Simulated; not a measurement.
Terminations of the (0001) surface of hcp Ru, measured from the surface 'clean 1x1'. Atoms come from or go to: Au: fcc Au, Cr: bcc Cr, antiferromagnetic, Cu: fcc Cu, F: ½ F2(g), Fe: bcc Fe, ferromagnetic, Ga: alpha gallium, Os: hcp Os, Re: hcp Re, Rh: fcc Rh, Ru: hcp Ru, Si: silicon, Sn: beta tin. ΔE is the energy of forming the row's surface from that one (negative: more stable at these reservoirs); the vacuum level's shift is aligned on the shared bottom. No zero-point or thermal terms. These are constructed structures in small cells; real faces may alloy, dewet or reconstruct in larger ones, and not all known structures of the face are among them. Slabs of about 11 Å, Fermi-Dirac smearing of 0.1 eV. Bottom of the slabs: a bare face, its two planes held. Relaxed from the named starts with such symmetry as they have, on meshes of like density; energies extrapolated to zero smearing; spin only where a row says so; no spin-orbit coupling, no U. Brackets mark spin-polarised runs, whose order is one that fits the cell. A dash marks a value that is undefined for that row (no clear gap, or no work function of a gapped slab) or was not read reliably on its mesh.

All values below come from PBE (plane waves to 420 eV, PAW).

```tsv
surface	atoms added per 1x1	ΔE per 1x1 (eV)	shift of the vacuum level (eV)	work function (eV)
a layer of Rh in place of the third plane	+1 Rh, -1 Ru	-0.01	-0.03	4.95
a layer of Fe in place of the second plane [spin, 1.3 μB a cell]	+1 Fe, -1 Ru	___	-0.04	4.93
(√3x√3)R30° layer of F, one a cell, on the site that continues the host's stacking	+0.333 F	-0.96	0.72	5.72
a pseudomorphic layer of Cu in the other hollow	+1 Cu	___	-0.49	4.50
p(2x2), one Ru adatom	+0.25 Ru	___	-1.24	3.73
a pseudomorphic layer of Si in the host's stacking	+1 Si	-0.65	0.17	5.16
a pseudomorphic layer of Os in the other hollow	+1 Os	0.29	0.32	5.29
a pseudomorphic layer of Ga in the host's stacking	+1 Ga	-0.72	-0.60	4.40
a pseudomorphic layer of Sn in the other hollow	+1 Sn	0.46	-1.35	3.65
a layer of Re in place of the third plane	+1 Re, -1 Ru	___	-0.04	4.95
a layer of Cr in place of the third plane [spin start, no net moment]	+1 Cr, -1 Ru	0.27	-0.08	4.92
a layer of Au in place of the third plane	+1 Au, -1 Ru	0.68	-0.15	4.89
```

Task: Fill in the missing entries.

Result: 
- a layer of Fe in place of the second plane [spin, 1.3 μB a cell], ΔE per 1x1 (eV): 0.26
- a pseudomorphic layer of Cu in the other hollow, ΔE per 1x1 (eV): -0.19
- p(2x2), one Ru adatom, ΔE per 1x1 (eV): 0.34
- a layer of Re in place of the third plane, ΔE per 1x1 (eV): -0.11
